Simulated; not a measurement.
# Hypothetical P-62m Y3Si5: response to strain

The parent structure is Y3Si5 (space group P-62m, No. 189; a = 6.5914 Å, c = 4.1888 Å; a hypothetical phase, not in the database extracts checked). Axes: x lies along a and z along c of the hexagonal cell.

Strains are applied to the cell and any free atomic positions relax; under biaxial strain the out-of-plane vector relaxes too.

Method: PBE, no SOC.

Notes on the quantities. energy relative to the base: free energy F; pressure: mean of the normal stresses, compression positive.

| variant | energy relative to the base | pressure | largest internal atomic displacement | volume per atom |
|---|---|---|---|---|
| base | 0 meV/atom | 0.0 GPa | – | 19.70 Å³ |
| biaxial strain −0.32 %, plane normal [001], relaxed out of plane | – | 0.3 GPa | – | 19.62 Å³ |
| isotropic strain −2.38 % | +27 meV/atom | 6.8 GPa | 0.063 Å | 18.33 Å³ |
| isotropic strain +3.17 % | ? | ? | ? | 21.63 Å³ |
| isotropic strain +3.58 % | +50 meV/atom | -6.7 GPa | 0.115 Å | 21.89 Å³ |

What belongs in the blanks?


- isotropic strain +3.17 %, energy relative to the base: +40 meV/atom
- isotropic strain +3.17 %, pressure: -6.1 GPa
- isotropic strain +3.17 %, largest internal atomic displacement: 0.102 Å

Without a gap, meshes like the base's 8×8×11 leave anisotropic stresses uncertain by several tenths of a GPa, and small strain energies with them. No phonon test of stability was made. All final runs are without spin polarisation. An odd electron count without spin: Y3Si5.
